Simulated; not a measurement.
A frame of ab initio MD of a melt of Ta20O54 on rock-salt TiN (001) on one leg of its quench (1742 K at the leg's start), 840 fs into this leg, kinetic temperature 1390 K, at a set volume with crystal atoms held. The leg lasts 0.8 ps and starts with fresh velocities, so the frame isn't in equilibrium. It is a model cell: composition and starting density were chosen by hand.

```xyz
146
Lattice="9.0090 0.0000 0.0000 0.0000 9.0090 0.0000 0.0000 0.0000 21.5946" Properties=species:S:1:pos:R:3 pbc="T T T"
N      1.5020     1.5020     0.3000
N      1.5020     4.5050     0.3000
N      1.5020     7.5080     0.3000
N      4.5050     1.5020     0.3000
N      4.5050     4.5050     0.3000
N      4.5050     7.5080     0.3000
N      7.5080     1.5020     0.3000
N      7.5080     4.5050     0.3000
N      7.5080     7.5080     0.3000
N      0.0000     0.0000     2.4230
N      0.0000     3.0030     2.4230
N      0.0000     6.0060     2.4230
N      3.0030     0.0000     2.4230
N      3.0030     3.0030     2.4230
N      3.0030     6.0060     2.4230
N      6.0060     0.0000     2.4230
N      6.0060     3.0030     2.4230
N      6.0060     6.0060     2.4230
N      1.5020     1.5020     4.5470
N      1.5020     4.5050     4.5470
N      1.5020     7.5080     4.5470
N      4.5050     1.5020     4.5470
N      4.5050     4.5050     4.5470
N      4.5050     7.5080     4.5470
N      7.5080     1.5020     4.5470
N      7.5080     4.5050     4.5470
N      7.5080     7.5080     4.5470
N      0.0000     0.0000     6.6700
N      0.0000     3.0030     6.6700
N      0.0000     6.0060     6.6700
N      3.0030     0.0000     6.6700
N      3.0030     3.0030     6.6700
N      3.0030     6.0060     6.6700
N      6.0060     0.0000     6.6700
N      6.0060     3.0030     6.6700
N      6.0060     6.0060     6.6700
Ti     0.0000     0.0000     0.3000
Ti     0.0000     3.0030     0.3000
Ti     0.0000     6.0060     0.3000
Ti     3.0030     0.0000     0.3000
Ti     3.0030     3.0030     0.3000
Ti     3.0030     6.0060     0.3000
Ti     6.0060     0.0000     0.3000
Ti     6.0060     3.0030     0.3000
Ti     6.0060     6.0060     0.3000
Ti     1.5020     1.5020     2.4230
Ti     1.5020     4.5050     2.4230
Ti     1.5020     7.5080     2.4230
Ti     4.5050     1.5020     2.4230
Ti     4.5050     4.5050     2.4230
Ti     4.5050     7.5080     2.4230
Ti     7.5080     1.5020     2.4230
Ti     7.5080     4.5050     2.4230
Ti     7.5080     7.5080     2.4230
Ti     0.0000     0.0000     4.5470
Ti     0.0000     3.0030     4.5470
Ti     0.0000     6.0060     4.5470
Ti     3.0030     0.0000     4.5470
Ti     3.0030     3.0030     4.5470
Ti     3.0030     6.0060     4.5470
Ti     6.0060     0.0000     4.5470
Ti     6.0060     3.0030     4.5470
Ti     6.0060     6.0060     4.5470
Ti     1.5020     1.5020     6.6700
Ti     1.5020     4.5050     6.6700
Ti     1.5020     7.5080     6.6700
Ti     4.5050     1.5020     6.6700
Ti     4.5050     4.5050     6.6700
Ti     4.5050     7.5080     6.6700
Ti     7.5080     1.5020     6.6700
Ti     7.5080     4.5050     6.6700
Ti     7.5080     7.5080     6.6700
Ta     6.2794     8.0688    17.7670
Ta     3.2683     6.7076    16.7393
Ta     5.8984     0.1494     8.9539
Ta     9.5254    -0.2080    12.6786
Ta     7.9939     6.0172    14.6183
Ta    -0.1067     6.3149    17.4546
Ta     0.1663     0.6191    16.1305
Ta     3.7749     0.8635    15.9153
Ta     1.6985     4.5867    12.1313
Ta     5.6619     0.8977    12.8142
Ta     3.5455     7.3407    12.1213
Ta     4.4756     1.4411    19.1316
Ta     8.8023     3.1501     9.1058
Ta     7.3803     4.2324    19.6311
Ta     3.2863     6.1387     9.3815
Ta     2.7931     1.4495    10.3836
Ta     1.9144     3.7051    15.8108
Ta     1.7757     4.3924    19.5203
Ta     9.0712    -0.4328     9.2934
Ta     7.3031     4.2395    12.2986
O      5.0406     7.8857    13.0923
O      5.6629     0.2904    10.7506
O      1.2602     4.4107     8.7262
O      1.9477     6.0438    10.7695
O      4.1899     1.3046     8.8564
O      1.4515     7.4076     8.9763
O      1.8446     6.5180    18.2388
O      7.4136     7.5674     8.7379
O      2.9637     2.2231    14.9944
O      7.4389     1.3939     8.9121
O      3.0521     2.9716    20.1474
O      6.0688    -0.1248    19.6026
O      4.8749     6.4846    17.5786
O      6.0752     5.5354    19.9572
O      3.6701    -1.0443    15.2877
O      8.6174     7.5259    13.8998
O      0.6422     7.5912    16.4237
O      0.5721     5.2048    15.7841
O      1.9345     3.9082    13.8849
O      7.9453     7.4319    18.5826
O      8.9338     3.1990    19.9770
O      3.3322     5.1782    15.7367
O      9.0428     5.0412    13.1047
O      1.1202     1.2543     8.9006
O      1.9836     0.5256    16.6819
O      9.5767     0.9465    14.3894
O      4.5204     6.4748    10.7850
O      2.1411     8.1524    13.1528
O      2.9496     5.6950    12.9706
O      7.3273     3.9453     8.3611
O      0.2600     2.4940    16.1194
O      8.7253    -1.1312    10.9543
O      6.1416     2.8437    12.2259
O      3.0032     5.7249    20.0059
O      7.2704     0.4637    17.0201
O     -0.2479     5.7571    19.9688
O      1.0364     1.1539    11.3876
O      8.7776     3.4817    10.9237
O      2.1626     3.7834    17.8032
O      4.0674     4.6238     8.6259
O      7.5253     0.7440    12.7510
O      4.3996     2.2015    17.4397
O      5.2972     1.1918    14.6980
O      7.9041     4.5142    17.8650
O      6.8458     4.5681    14.2535
O      3.5515     1.2808    12.0349
O      5.9231     2.7329    19.8781
O      2.0723     3.2786    10.6495
O      4.4595     7.7011     8.4554
O      6.8346     5.7485    11.5551
O      4.6128     8.9631    17.6858
O      3.1346     0.1530    20.0527
O      2.9439    -0.4607    10.4261
O      7.0665     6.6671    16.1937
```

Method: PBE, scalar-relativistic without spin-orbit coupling (plane waves to 420 eV, PAW). Sampling: the zone centre alone; Fermi-Dirac width 0.1 eV; no spin polarisation. One k-point is coarse where levels lie close to the Fermi energy, as here: forces can move by some tenths of an eV/Å on a denser mesh.

Task: What forces act on the atoms?

Result: 
```json
[
 {"atom": "N1", "Fx": "-0.53", "Fy": "-0.04", "Fz": "0.83"},
 {"atom": "N2", "Fx": "-0.05", "Fy": "-0.28", "Fz": "-0.40"},
 {"atom": "N3", "Fx": "-0.34", "Fy": "-0.02", "Fz": "0.37"},
 {"atom": "N4", "Fx": "0.40", "Fy": "-0.01", "Fz": "0.59"},
 {"atom": "N5", "Fx": "0.11", "Fy": "-0.26", "Fz": "1.61"},
 {"atom": "N6", "Fx": "0.21", "Fy": "-0.24", "Fz": "0.86"},
 {"atom": "N7", "Fx": "0.23", "Fy": "-0.20", "Fz": "0.33"},
 {"atom": "N8", "Fx": "-0.08", "Fy": "-0.68", "Fz": "0.47"},
 {"atom": "N9", "Fx": "0.12", "Fy": "0.16", "Fz": "0.35"},
 {"atom": "N10", "Fx": "-0.06", "Fy": "0.02", "Fz": "-0.97"},
 {"atom": "N11", "Fx": "0.00", "Fy": "-0.02", "Fz": "-0.22"},
 {"atom": "N12", "Fx": "-0.01", "Fy": "0.05", "Fz": "-0.28"},
 {"atom": "N13", "Fx": "0.06", "Fy": "0.05", "Fz": "-0.13"},
 {"atom": "N14", "Fx": "0.02", "Fy": "-0.03", "Fz": "0.05"},
 {"atom": "N15", "Fx": "0.00", "Fy": "-0.01", "Fz": "-0.21"},
 {"atom": "N16", "Fx": "0.01", "Fy": "0.06", "Fz": "-0.62"},
 {"atom": "N17", "Fx": "0.04", "Fy": "-0.06", "Fz": "-0.30"},
 {"atom": "N18", "Fx": "0.02", "Fy": "0.06", "Fz": "-0.40"},
 {"atom": "N19", "Fx": "0.03", "Fy": "0.02", "Fz": "0.67"},
 {"atom": "N20", "Fx": "-0.03", "Fy": "0.00", "Fz": "0.34"},
 {"atom": "N21", "Fx": "0.03", "Fy": "-0.04", "Fz": "0.60"},
 {"atom": "N22", "Fx": "-0.02", "Fy": "0.00", "Fz": "0.39"},
 {"atom": "N23", "Fx": "-0.04", "Fy": "-0.02", "Fz": "0.41"},
 {"atom": "N24", "Fx": "-0.06", "Fy": "0.04", "Fz": "0.00"},
 {"atom": "N25", "Fx": "0.01", "Fy": "0.06", "Fz": "0.43"},
 {"atom": "N26", "Fx": "0.07", "Fy": "-0.06", "Fz": "0.32"},
 {"atom": "N27", "Fx": "0.07", "Fy": "-0.04", "Fz": "0.31"},
 {"atom": "N28", "Fx": "-0.11", "Fy": "-0.18", "Fz": "0.71"},
 {"atom": "N29", "Fx": "0.28", "Fy": "-0.53", "Fz": "0.21"},
 {"atom": "N30", "Fx": "-0.18", "Fy": "0.10", "Fz": "-0.63"},
 {"atom": "N31", "Fx": "-0.56", "Fy": "0.16", "Fz": "-0.93"},
 {"atom": "N32", "Fx": "-0.29", "Fy": "-0.25", "Fz": "-0.56"},
 {"atom": "N33", "Fx": "-0.38", "Fy": "0.47", "Fz": "0.17"},
 {"atom": "N34", "Fx": "0.09", "Fy": "0.27", "Fz": "0.67"},
 {"atom": "N35", "Fx": "-0.89", "Fy": "-0.60", "Fz": "-1.49"},
 {"atom": "N36", "Fx": "0.13", "Fy": "-0.06", "Fz": "-0.72"},
 {"atom": "Ti37", "Fx": "-0.14", "Fy": "0.01", "Fz": "1.39"},
 {"atom": "Ti38", "Fx": "0.05", "Fy": "-1.36", "Fz": "0.62"},
 {"atom": "Ti39", "Fx": "-0.22", "Fy": "0.87", "Fz": "-1.05"},
 {"atom": "Ti40", "Fx": "-0.12", "Fy": "-0.15", "Fz": "-2.38"},
 {"atom": "Ti41", "Fx": "0.42", "Fy": "-0.35", "Fz": "3.05"},
 {"atom": "Ti42", "Fx": "0.81", "Fy": "0.45", "Fz": "-1.03"},
 {"atom": "Ti43", "Fx": "0.46", "Fy": "-0.51", "Fz": "-1.07"},
 {"atom": "Ti44", "Fx": "-0.90", "Fy": "-0.86", "Fz": "0.76"},
 {"atom": "Ti45", "Fx": "-0.63", "Fy": "0.11", "Fz": "-2.01"},
 {"atom": "Ti46", "Fx": "-0.11", "Fy": "0.12", "Fz": "0.20"},
 {"atom": "Ti47", "Fx": "0.13", "Fy": "-0.06", "Fz": "0.35"},
 {"atom": "Ti48", "Fx": "-0.12", "Fy": "-0.14", "Fz": "0.27"},
 {"atom": "Ti49", "Fx": "0.11", "Fy": "0.17", "Fz": "0.16"},
 {"atom": "Ti50", "Fx": "-0.04", "Fy": "0.03", "Fz": "0.02"},
 {"atom": "Ti51", "Fx": "0.07", "Fy": "-0.19", "Fz": "0.22"},
 {"atom": "Ti52", "Fx": "0.00", "Fy": "0.05", "Fz": "-0.15"},
 {"atom": "Ti53", "Fx": "-0.15", "Fy": "-0.22", "Fz": "0.13"},
 {"atom": "Ti54", "Fx": "-0.02", "Fy": "-0.03", "Fz": "-0.08"},
 {"atom": "Ti55", "Fx": "0.07", "Fy": "-0.14", "Fz": "0.10"},
 {"atom": "Ti56", "Fx": "0.06", "Fy": "-0.11", "Fz": "-0.16"},
 {"atom": "Ti57", "Fx": "0.06", "Fy": "0.15", "Fz": "-0.26"},
 {"atom": "Ti58", "Fx": "-0.09", "Fy": "0.02", "Fz": "0.12"},
 {"atom": "Ti59", "Fx": "0.04", "Fy": "-0.14", "Fz": "0.06"},
 {"atom": "Ti60", "Fx": "-0.05", "Fy": "0.14", "Fz": "-0.25"},
 {"atom": "Ti61", "Fx": "-0.03", "Fy": "0.15", "Fz": "0.27"},
 {"atom": "Ti62", "Fx": "-0.17", "Fy": "-0.13", "Fz": "-0.12"},
 {"atom": "Ti63", "Fx": "0.05", "Fy": "-0.02", "Fz": "-0.29"},
 {"atom": "Ti64", "Fx": "0.65", "Fy": "-0.35", "Fz": "-0.03"},
 {"atom": "Ti65", "Fx": "-0.09", "Fy": "-0.13", "Fz": "1.47"},
 {"atom": "Ti66", "Fx": "0.05", "Fy": "-0.07", "Fz": "-0.12"},
 {"atom": "Ti67", "Fx": "-1.08", "Fy": "0.80", "Fz": "0.50"},
 {"atom": "Ti68", "Fx": "-0.10", "Fy": "-0.44", "Fz": "1.43"},
 {"atom": "Ti69", "Fx": "-0.28", "Fy": "-0.33", "Fz": "-1.29"},
 {"atom": "Ti70", "Fx": "-0.32", "Fy": "0.18", "Fz": "-0.87"},
 {"atom": "Ti71", "Fx": "-0.54", "Fy": "0.96", "Fz": "-0.95"},
 {"atom": "Ti72", "Fx": "-0.10", "Fy": "-0.87", "Fz": "0.38"},
 {"atom": "Ta73", "Fx": "1.41", "Fy": "-1.45", "Fz": "1.50"},
 {"atom": "Ta74", "Fx": "0.13", "Fy": "0.38", "Fz": "0.02"},
 {"atom": "Ta75", "Fx": "-1.87", "Fy": "-0.46", "Fz": "1.49"},
 {"atom": "Ta76", "Fx": "-2.90", "Fy": "3.52", "Fz": "-1.35"},
 {"atom": "Ta77", "Fx": "0.82", "Fy": "-3.36", "Fz": "2.64"},
 {"atom": "Ta78", "Fx": "1.07", "Fy": "-1.51", "Fz": "3.78"},
 {"atom": "Ta79", "Fx": "-0.11", "Fy": "1.06", "Fz": "-0.34"},
 {"atom": "Ta80", "Fx": "1.48", "Fy": "-0.50", "Fz": "0.54"},
 {"atom": "Ta81", "Fx": "-0.99", "Fy": "-1.52", "Fz": "-0.14"},
 {"atom": "Ta82", "Fx": "1.57", "Fy": "0.45", "Fz": "-0.69"},
 {"atom": "Ta83", "Fx": "0.43", "Fy": "1.14", "Fz": "0.83"},
 {"atom": "Ta84", "Fx": "0.61", "Fy": "-1.55", "Fz": "2.32"},
 {"atom": "Ta85", "Fx": "3.28", "Fy": "0.24", "Fz": "0.09"},
 {"atom": "Ta86", "Fx": "-2.35", "Fy": "1.81", "Fz": "-2.04"},
 {"atom": "Ta87", "Fx": "-0.01", "Fy": "1.03", "Fz": "-1.04"},
 {"atom": "Ta88", "Fx": "0.12", "Fy": "-0.26", "Fz": "1.03"},
 {"atom": "Ta89", "Fx": "-0.60", "Fy": "-0.93", "Fz": "-2.33"},
 {"atom": "Ta90", "Fx": "0.12", "Fy": "1.98", "Fz": "0.54"},
 {"atom": "Ta91", "Fx": "-0.20", "Fy": "-1.14", "Fz": "1.10"},
 {"atom": "Ta92", "Fx": "1.17", "Fy": "0.64", "Fz": "0.09"},
 {"atom": "O93", "Fx": "0.22", "Fy": "1.60", "Fz": "-0.79"},
 {"atom": "O94", "Fx": "0.91", "Fy": "-0.41", "Fz": "0.07"},
 {"atom": "O95", "Fx": "-1.60", "Fy": "-0.71", "Fz": "-1.80"},
 {"atom": "O96", "Fx": "0.26", "Fy": "-1.02", "Fz": "1.06"},
 {"atom": "O97", "Fx": "1.32", "Fy": "0.45", "Fz": "-1.01"},
 {"atom": "O98", "Fx": "-0.22", "Fy": "-0.04", "Fz": "-3.57"},
 {"atom": "O99", "Fx": "-1.34", "Fy": "-1.57", "Fz": "-2.22"},
 {"atom": "O100", "Fx": "-0.11", "Fy": "2.02", "Fz": "-0.71"},
 {"atom": "O101", "Fx": "-0.60", "Fy": "0.93", "Fz": "1.30"},
 {"atom": "O102", "Fx": "1.08", "Fy": "-0.53", "Fz": "-0.53"},
 {"atom": "O103", "Fx": "0.01", "Fy": "-0.35", "Fz": "-4.76"},
 {"atom": "O104", "Fx": "-1.31", "Fy": "1.40", "Fz": "0.12"},
 {"atom": "O105", "Fx": "0.11", "Fy": "0.59", "Fz": "-0.04"},
 {"atom": "O106", "Fx": "-0.01", "Fy": "0.97", "Fz": "0.85"},
 {"atom": "O107", "Fx": "-0.31", "Fy": "0.26", "Fz": "2.23"},
 {"atom": "O108", "Fx": "-0.42", "Fy": "1.35", "Fz": "-1.42"},
 {"atom": "O109", "Fx": "-0.41", "Fy": "2.56", "Fz": "-2.22"},
 {"atom": "O110", "Fx": "-1.90", "Fy": "0.31", "Fz": "-0.96"},
 {"atom": "O111", "Fx": "-0.73", "Fy": "-1.21", "Fz": "0.05"},
 {"atom": "O112", "Fx": "-0.85", "Fy": "0.83", "Fz": "-0.26"},
 {"atom": "O113", "Fx": "3.19", "Fy": "-1.44", "Fz": "0.10"},
 {"atom": "O114", "Fx": "-0.84", "Fy": "-0.47", "Fz": "0.75"},
 {"atom": "O115", "Fx": "-0.27", "Fy": "0.34", "Fz": "-1.24"},
 {"atom": "O116", "Fx": "-0.20", "Fy": "1.44", "Fz": "-1.20"},
 {"atom": "O117", "Fx": "0.70", "Fy": "0.44", "Fz": "1.06"},
 {"atom": "O118", "Fx": "-0.45", "Fy": "-2.03", "Fz": "-2.16"},
 {"atom": "O119", "Fx": "0.29", "Fy": "-1.67", "Fz": "-2.37"},
 {"atom": "O120", "Fx": "-0.39", "Fy": "0.13", "Fz": "0.18"},
 {"atom": "O121", "Fx": "1.99", "Fy": "1.43", "Fz": "-0.57"},
 {"atom": "O122", "Fx": "0.08", "Fy": "1.23", "Fz": "3.34"},
 {"atom": "O123", "Fx": "1.26", "Fy": "1.29", "Fz": "1.48"},
 {"atom": "O124", "Fx": "0.72", "Fy": "0.76", "Fz": "1.37"},
 {"atom": "O125", "Fx": "-2.57", "Fy": "-2.31", "Fz": "-0.28"},
 {"atom": "O126", "Fx": "-0.28", "Fy": "-1.27", "Fz": "0.91"},
 {"atom": "O127", "Fx": "1.14", "Fy": "-0.20", "Fz": "-1.37"},
 {"atom": "O128", "Fx": "2.51", "Fy": "-1.37", "Fz": "-0.13"},
 {"atom": "O129", "Fx": "-0.81", "Fy": "-1.76", "Fz": "0.77"},
 {"atom": "O130", "Fx": "-2.20", "Fy": "1.09", "Fz": "1.05"},
 {"atom": "O131", "Fx": "-0.57", "Fy": "0.09", "Fz": "-0.13"},
 {"atom": "O132", "Fx": "0.27", "Fy": "0.83", "Fz": "0.59"},
 {"atom": "O133", "Fx": "-1.33", "Fy": "-0.89", "Fz": "0.44"},
 {"atom": "O134", "Fx": "-0.85", "Fy": "0.43", "Fz": "0.06"},
 {"atom": "O135", "Fx": "-0.22", "Fy": "-0.67", "Fz": "-0.72"},
 {"atom": "O136", "Fx": "0.10", "Fy": "0.56", "Fz": "-0.39"},
 {"atom": "O137", "Fx": "0.04", "Fy": "0.72", "Fz": "-1.26"},
 {"atom": "O138", "Fx": "2.70", "Fy": "1.03", "Fz": "1.17"},
 {"atom": "O139", "Fx": "-0.06", "Fy": "-0.01", "Fz": "-0.80"},
 {"atom": "O140", "Fx": "2.35", "Fy": "0.55", "Fz": "1.84"},
 {"atom": "O141", "Fx": "0.37", "Fy": "-1.13", "Fz": "2.52"},
 {"atom": "O142", "Fx": "-0.49", "Fy": "-0.46", "Fz": "-0.05"},
 {"atom": "O143", "Fx": "-1.91", "Fy": "0.48", "Fz": "-0.48"},
 {"atom": "O144", "Fx": "1.25", "Fy": "1.74", "Fz": "-1.69"},
 {"atom": "O145", "Fx": "0.13", "Fy": "-1.86", "Fz": "1.12"},
 {"atom": "O146", "Fx": "1.00", "Fy": "0.44", "Fz": "0.38"}
]
```
(forces in eV/Å)
